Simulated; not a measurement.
We look at the energy of one form of TaNO over another. The value is E(A) − E(B), in meV per atom.

A: TaNO (P2₁), 12 atoms in the cell; this is a structure built by hand that this text hasn't matched to a measured one, k-point mesh 8×8×8 on the run's own vectors.
```yaml
crystal:
  lattice:
    - [4.91388, 0.00000, 0.04436]
    - [0.00000, 5.00692, 0.00000]
    - [0.04626, 0.00000, 5.17926]
  atoms:
    - { symbol: Ta, position: [0.27831, 0.25447, 0.04861] }
    - { symbol: Ta, position: [0.72169, 0.75447, 0.95139] }
    - { symbol: Ta, position: [0.26023, 0.74537, 0.46985] }
    - { symbol: Ta, position: [0.73977, 0.24537, 0.53015] }
    - { symbol: N, position: [0.07391, 0.37893, 0.36576] }
    - { symbol: N, position: [0.92609, 0.87893, 0.63424] }
    - { symbol: O, position: [0.07074, 0.86301, 0.12590] }
    - { symbol: O, position: [0.92926, 0.36301, 0.87410] }
    - { symbol: N, position: [0.46133, 0.49276, 0.73675] }
    - { symbol: N, position: [0.53867, 0.99276, 0.26325] }
    - { symbol: O, position: [0.44341, 0.99146, 0.77012] }
    - { symbol: O, position: [0.55659, 0.49146, 0.22988] }
```

B: TaNO (P2₁/c), 12 atoms in the cell, k-point mesh 8×8×8 on the run's own vectors.
```
CELL_PARAMETERS angstrom
      5.00430     0.00000    -0.00692
      0.00000     5.06212     0.00000
     -0.87417     0.00000     5.14819
ATOMIC_POSITIONS crystal
  Ta 0.29359 0.45409 0.71617
  Ta 0.70641 0.54591 0.28383
  Ta 0.70641 0.95409 0.78383
  Ta 0.29359 0.04591 0.21617
  N  0.44371 0.74405 0.97891
  N  0.55629 0.25595 0.02109
  N  0.55629 0.24405 0.52109
  N  0.44371 0.75595 0.47891
  O  0.06217 0.32512 0.34756
  O  0.93783 0.67488 0.65244
  O  0.93783 0.82512 0.15244
  O  0.06217 0.17488 0.84756
```

Computed with an electronic-structure code (plane waves, PAW), the program's default PAW set, cutoff 420 eV, 500 eV for r2SCAN. The structures are at rest with PBE; other levels are single points on them. HSE06 runs on coarser k-point meshes, mended by the PBE difference between the two meshes. Neutral cells; Fermi-Dirac smearing of at most 0.05 eV in the solids, energies taken to zero width. The lattices are those relaxed with PBE, so at other levels the solids can be strained, which adds to the spread. A dispersion term (D3(BJ), or D4 for r2SCAN) was computed beside these levels and is taken off wherever the name lacks it. Nuclei at rest; no vibrational terms. The structures are the rest points that the relaxations reached, not proven lowest. The runs are scalar-relativistic, without spin-orbit coupling. No phonons were computed, so the higher form may be unstable once its symmetry is let go.

Task: What value does HSE06 give?

Result: 167 meV/atom for A less B, so TaNO (P2₁/c) (B) lies lower.

Task: How does the value move with the functional?

Result: 
```tsv
Method	value (meV/atom)	less HSE06
r2SCAN	155	-12
```

The levels shown span 12 meV/atom, from r2SCAN (155) to HSE06 (167).

The program is a code for electronic structure.
